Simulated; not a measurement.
Consider the surface energy of the Au(100) slab, the mean of its two faces. Reaction: 9 Au (fcc) → cell A.

Cell A: a slab of Au (fcc, Fm-3m) cut along (100), 9 atoms, square cell of 2.94 Å (8.6 Å²), symmetry P4/mmm, 16.6 Å thick under 16 Å of vacuum, in-plane vectors held at the crystal's; planes from bottom to top: Au × 9; all atoms within 0.5 Å of the crystal's sites, so no reconstruction; spin state with PBE: run without spin, k-point mesh 16×16×1.
```
Au
1.0
    2.94026     0.00000     0.00000
    0.00000     2.94026     0.00000
    0.00000     0.00000    32.63263
Au
9
Direct
  0.00000   0.00000   0.24634
  0.50000   0.50000   0.30907
  0.00000   0.00000   0.37273
  0.50000   0.50000   0.43637
  0.00000   0.00000   0.50000
  0.50000   0.50000   0.56363
  0.00000   0.00000   0.62727
  0.50000   0.50000   0.69093
  0.00000   0.00000   0.75366
```

Reference: Au (fcc, Fm-3m), 1 atom in the cell, a perfect crystal on lattice vectors that match the other cells', k-point mesh 16×16×22 on the run's own vectors.

Computed with an electronic-structure code (plane waves, PAW), its PAW set soft_1, cutoff 420 eV, 500 eV for r2SCAN. The structures are at rest with PBE, within the held lattices; other levels are single points on them. Neutral cells; Fermi-Dirac smearing of at most 0.10 eV in the solids, energies taken to zero width. The lattices are those relaxed with PBE, so at other levels the solids can be strained, which adds to the spread. A dispersion term (D3(BJ), or D4 for r2SCAN) was computed beside these levels and is taken off wherever the name lacks it. Nuclei at rest; no vibrational terms. Cells are local rest points, mostly with their start's symmetry. Spin-orbit coupling is left out. Values are for these cell sizes.

Problem. Estimate the value that r2SCAN returns for this input.

Solution. 1.08 J/m², for 9 Au (fcc) → cell A.

Problem. List the value at the remaining levels and say how far they part.

Solution. 
```json
[
 {"Functional": "PBE", "value (J/m²)": "0.89", "less r2SCAN": "-0.19"}
]
```

The levels span 0.19 J/m², from PBE (0.89) to r2SCAN (1.08).

The program is a first-principles code.
